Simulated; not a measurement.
Defect: F vacancy in ZnF2 (P4_2/mnm), charge state +1. All values below come from PBE, PAW (plane waves to 420 eV).

72-site cell at the relaxed PBE lattice, the Γ point alone, smearing 0.01 eV, spin-restricted, no finite-size correction. Energies are static. The charge state is imposed; whether it is stable for some Fermi level was not computed. Forms of the defect that were not tried may lie lower.

Image 4 of the converged band (one F atom jumps into the vacancy from a nearby F site), 0.29 eV above the start, with the true forces in eV/Å:

```xyz
71
Lattice="9.599 0.000 0.000 0.000 9.599 0.000 0.000 0.000 9.527" Properties=species:S:1:pos:R:3:forces:R:3 pbc="T T T"
Zn     2.391     2.400     1.827   -0.0046   -0.0122   -0.0281
Zn     2.395     2.401     4.769   -0.0001   -0.0027    0.0016
Zn     2.394     2.394     7.713   -0.0146   -0.0034    0.0206
Zn     2.398     7.195     1.591   -0.0113   -0.0021    0.0003
Zn     2.392     7.193     4.771   -0.0061   -0.0019   -0.0060
Zn     2.394     7.199     7.950    0.0053   -0.0089   -0.0093
Zn     7.193     2.404     1.589   -0.0037   -0.0061    0.0089
Zn     7.188     2.397     4.768    0.0070   -0.0032    0.0065
Zn     7.189     2.399     7.948   -0.0051    0.0076   -0.0022
Zn     7.178     7.184     1.613   -0.0089   -0.0063    0.0096
Zn     7.197     7.201     4.769   -0.0081    0.0005    0.0029
Zn     7.180     7.183     7.924   -0.0078   -0.0027    0.0034
Zn    -0.134    -0.125     0.006   -0.0229   -0.0348   -0.0006
Zn    -0.027    -0.028     3.186   -0.0090    0.0055    0.0044
Zn    -0.031    -0.022     6.351   -0.0065   -0.0115    0.0042
Zn     0.007     4.785     0.006    0.0003   -0.0092   -0.0040
Zn    -0.030     4.818     3.185    0.0148   -0.0243   -0.0017
Zn    -0.025     4.810     6.354   -0.0006   -0.0018   -0.0034
Zn     4.780     0.012     0.008   -0.0086   -0.0004    0.0005
Zn     4.808    -0.021     3.187   -0.0109    0.0046   -0.0036
Zn     4.811    -0.025     6.355   -0.0208    0.0112   -0.0066
Zn     4.870     4.875     0.006   -0.0066   -0.0040    0.0018
Zn     4.814     4.817     3.190   -0.0013    0.0047   -0.0033
Zn     4.809     4.818     6.353    0.0146    0.0058   -0.0140
F      3.361     3.367     3.255   -0.0183   -0.0205   -0.0012
F      3.360     3.366     6.286   -0.0216   -0.0230   -0.0002
F      3.348     8.118     0.008    0.0031    0.0010   -0.0010
F      3.339     8.110     3.171    0.0019   -0.0026    0.0030
F      3.342     8.110     6.370   -0.0036   -0.0061   -0.0010
F      8.114     3.353     0.005   -0.0048   -0.0002   -0.0056
F      8.106     3.349     3.170   -0.0129   -0.0082    0.0018
F      8.103     3.346     6.369   -0.0048   -0.0048   -0.0032
F      8.085     8.090     0.008   -0.0051   -0.0038   -0.0133
F      8.134     8.141     3.167    0.0009   -0.0014   -0.0103
F      8.135     8.140     6.375    0.0054    0.0069   -0.0032
F      2.702     2.707     0.006    0.3007    0.2990   -0.0017
F      1.430     1.431     3.237    0.0127    0.0172   -0.0050
F      1.428     1.434     6.298    0.0148    0.0139    0.0208
F      1.434     6.274     0.005   -0.0006    0.0000    0.0065
F      1.438     6.281     3.165    0.0027    0.0050    0.0002
F      1.441     6.281     6.375   -0.0043   -0.0033    0.0052
F      6.269     1.440     0.006   -0.0016   -0.0035    0.0023
F      6.278     1.447     3.165   -0.0057   -0.0068   -0.0085
F      6.275     1.444     6.372    0.0016   -0.0005    0.0049
F      6.274     6.278     0.003   -0.0319   -0.0310    0.0095
F      6.249     6.254     3.174   -0.0031   -0.0032    0.0085
F      6.247     6.255     6.363   -0.0032   -0.0061   -0.0070
F      3.833     0.917     1.638   -0.0231   -0.0293   -0.0147
F      3.857     0.932     4.770    0.0069   -0.0145    0.0031
F      3.828     0.912     7.904   -0.0124   -0.0309    0.0081
F      3.805     5.643     1.547    0.0035   -0.0017    0.0054
F      3.866     5.752     4.769   -0.0007   -0.0080    0.0038
F      3.807     5.648     7.993   -0.0089    0.0004   -0.0012
F      8.754     0.989     1.535    0.0054   -0.0035   -0.0001
F      8.643     0.925     4.767    0.0052   -0.0009   -0.0014
F      8.748     0.985     8.000    0.0088   -0.0009    0.0085
F      8.650     5.740     1.584   -0.0062    0.0034    0.0046
F      8.641     5.753     4.771   -0.0017    0.0011    0.0060
F      8.654     5.738     7.952   -0.0104    0.0046   -0.0032
F      0.909     3.837     1.636   -0.0322   -0.0169   -0.0067
F      0.927     3.862     4.770   -0.0148    0.0062   -0.0066
F      0.910     3.831     7.902   -0.0291   -0.0171    0.0151
F      0.980     8.756     1.537   -0.0001    0.0027   -0.0091
F      0.917     8.644     4.772    0.0020    0.0097   -0.0038
F      0.983     8.763     8.004   -0.0070    0.0040    0.0012
F      5.642     3.812     1.547   -0.0027   -0.0012    0.0036
F      5.747     3.872     4.771   -0.0093    0.0015    0.0009
F      5.639     3.809     7.993    0.0000   -0.0019   -0.0053
F      5.732     8.655     1.587    0.0067   -0.0072    0.0058
F      5.747     8.646     4.768    0.0064   -0.0078    0.0052
F      5.735     8.658     7.955    0.0067   -0.0141   -0.0027
```
